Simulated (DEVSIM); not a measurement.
System: Schottky contact on p-type GaP, at 300 K.

| layer (left to right) | material | thickness (μm) | Na (cm⁻³) | τn (s) | τp (s) |
|---|---|---|---|---|---|
| 1 | GaP | 4.60 | 1.6e16 | 2.9e-7 | 2.9e-7 |
| 2 | GaP | 7.00 | 1.3e18 | 2.9e-7 | 2.9e-7 |

Left contact: Schottky, work function 5.16 eV, emission velocity 2e6 cm/s. Right contact: ohmic. Voltage is applied to the left contact. Recombination: SRH at mid-gap. Mobility is μmin + (μ − μmin)/(1 + (N/Nref)^α).

This is a model device: material constants are rounded textbook-type values typed into the input, and sizes, dopings and lifetimes were drawn at random. Values at 300 K.

```csv
parameter,GaP
gap (eV),2.26
affinity (eV),3.8
permittivity,11.1
Nc (cm⁻³),1.8e19
Nv (cm⁻³),1.9e19
μn (cm²/Vs),250
μp (cm²/Vs),150
"μn,min",10
"μp,min",10
"Nref,n",4.4e18
"Nref,p",1e18
αn,0.8
αp,0.85
```

Simulated with DEVSIM: 1D drift-diffusion, Boltzmann statistics, complete ionisation; no tunnelling, impact ionisation, image-force lowering or self-heating. Metal contacts follow the ideal Schottky-Mott rule: no Fermi-level pinning, no interface dipoles.

Task: Tabulate band edges, carrier densities and field at 5.0 V on the left contact.

Result: Energies count from the Fermi level of the right contact; mesh points crowd at the junctions.

| x (μm) | Ec (eV) | Ev (eV) | n (cm⁻³) | p (cm⁻³) | field (V/cm) |
|---|---|---|---|---|---|
| 0.000 | -3.640 | -5.900 | < 1e2 | 1100 | 170000 |
| 0.03240 | -3.095 | -5.355 | < 1e2 | 1100 | 160000 |
| 0.1028 | -2.006 | -4.266 | < 1e2 | 1300 | 150000 |
| 0.2725 | 0.087 | -2.173 | < 1e2 | 1800 | 100000 |
| 0.8588 | 2.077 | -0.183 | < 1e2 | 1.6e16 | 14 |
| 1.956 | 2.077 | -0.183 | < 1e2 | 1.6e16 | ≈ 0 |
| 3.454 | 2.077 | -0.183 | < 1e2 | 1.6e16 | ≈ 0 |
| 4.231 | 2.077 | -0.183 | < 1e2 | 1.6e16 | ≈ 0 |
| 4.456 | 2.078 | -0.182 | < 1e2 | 1.6e16 | 170 |
| 4.549 | 2.088 | -0.172 | < 1e2 | 2.5e16 | 3800 |
| 4.592 | 2.135 | -0.125 | < 1e2 | 1.5e17 | 29000 |
| 4.630 | 2.191 | -0.069 | < 1e2 | 1.3e18 | 14 |
| 4.703 | 2.191 | -0.069 | < 1e2 | 1.3e18 | ≈ 0 |
| 4.862 | 2.191 | -0.069 | < 1e2 | 1.3e18 | ≈ 0 |
| 5.467 | 2.191 | -0.069 | < 1e2 | 1.3e18 | ≈ 0 |
| 6.581 | 2.191 | -0.069 | < 1e2 | 1.3e18 | ≈ 0 |
| 8.971 | 2.191 | -0.069 | < 1e2 | 1.3e18 | ≈ 0 |
| 10.45 | 2.191 | -0.069 | < 1e2 | 1.3e18 | ≈ 0 |
| 11.24 | 2.191 | -0.069 | < 1e2 | 1.3e18 | ≈ 0 |
| 11.46 | 2.191 | -0.069 | < 1e2 | 1.3e18 | ≈ 0 |
| 11.55 | 2.191 | -0.069 | < 1e2 | 1.3e18 | ≈ 0 |
| 11.60 | 2.191 | -0.069 | < 1e2 | 1.3e18 | ≈ 0 |
